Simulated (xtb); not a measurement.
xtb 6.7.1, GFN2-xTB: Sn(Cl)(OH)(NMe2)2 (C[N](C)[Sn]([OH])([Cl])[N](C)C), 22 atoms. The geometry is a generated start, not checked to be a minimum at this level.

```yaml
method: GFN2-xTB
"--acc": 1 (default)
"--etemp (K)": 300 (default)
detailed input (--input): "none: ANC optimiser, Lindh (1995) Hessian, microcycle=20, maxdispl=1.0, hlow=0.01 (default)"
basis_functions: 61
valence_electrons: 56
```

```xyz
22

C      3.0591     0.5371    -0.2766
N      1.8620    -0.1961    -0.5782
C      2.0222    -1.6012    -0.3191
Sn     0.1136     0.6806     0.4210
O      0.2542     2.6285    -0.1393
Cl     0.3440     0.8224     2.7984
N     -1.7982    -0.2504    -0.2836
C     -2.7852     0.7242    -0.6557
C     -2.3286    -1.1845     0.6739
H      3.4517     0.3372     0.7282
H      2.8696     1.6016    -0.3893
H      3.8218     0.2433    -1.0026
H      2.7649    -1.9860    -1.0248
H      2.3754    -1.8236     0.6961
H      1.0796    -2.1164    -0.5018
H     -0.5092     3.0237    -0.5564
H     -2.3597     1.4205    -1.3753
H     -3.1994     1.2816     0.1971
H     -3.6114     0.1979    -1.1398
H     -1.5446    -1.8655     1.0011
H     -2.7768    -0.7032     1.5520
H     -3.1050    -1.7717     0.1747
```

The structure is relaxed from this start with --opt LEVEL for the levels crude, sloppy, loose, lax, normal, tight, vtight, extreme, once each. Up to the end of the extreme run atoms move by at most 1.2 Å along an axis.

**Question.** Choose the cheapest level whose final energy lies within 20 meV of that of extreme.

**Answer.** normal: 48 cycles against 73, ending 1.1 meV above.

```csv
level,cycles,energy above the extreme run (meV),gradient norm (eV/Å)
crude,1,80,0.13
sloppy,1,80,0.13
loose,1,80,0.13
lax,2,80,0.051
normal,48,1.1,0.051
tight,61,0.026,0.0067
vtight,63,0.019,0.0097
extreme,73,—,0.0012
```
